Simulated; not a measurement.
The reference is AgI (space group P6_3mc, No. 186; layered, with I-Ag-Ag-I slabs stacked along the Cartesian z axis; not the common wurtzite phase, which has the same space group).

```yaml
crystal:
  lattice:
    - [4.43521, 0.00000, 0.00000]
    - [-2.21761, 3.84101, 0.00000]
    - [0.00000, 0.00000, 14.61085]
  atoms:
    - { symbol: Ag, position: [0.00000, 0.00000, 0.32154] }
    - { symbol: Ag, position: [0.00000, 0.00000, 0.82154] }
    - { symbol: Ag, position: [0.66667, 0.33333, 0.42871] }
    - { symbol: Ag, position: [0.33333, 0.66667, 0.92871] }
    - { symbol: I, position: [0.00000, 0.00000, 0.01838] }
    - { symbol: I, position: [0.00000, 0.00000, 0.51838] }
    - { symbol: I, position: [0.66667, 0.33333, 0.23137] }
    - { symbol: I, position: [0.33333, 0.66667, 0.73137] }
```

Levels (PAW): PBE-D3(BJ) (420 eV, scalar-relativistic without spin-orbit coupling); r2SCAN (500 eV, without spin-orbit coupling); HSE06 (420 eV, without spin-orbit coupling); PBE+SOC (420 eV, spin-orbit coupling included).

At the geometry relaxed with PBE-D3(BJ), these levels gave the following band gaps, in shuffled order: (a) 1.45 eV, (b) 2.48 eV, (c) 1.90 eV, (d) 1.16 eV.

Match each gap to its level.

(a) PBE-D3(BJ); (b) HSE06; (c) r2SCAN; (d) PBE+SOC.

Single points use the geometry relaxed with PBE-D3(BJ). The spin-orbit shifts are approximate. Spin-orbit coupling, missing from the scalar runs, can matter with I. Whether these cells are dynamically stable was not tested.
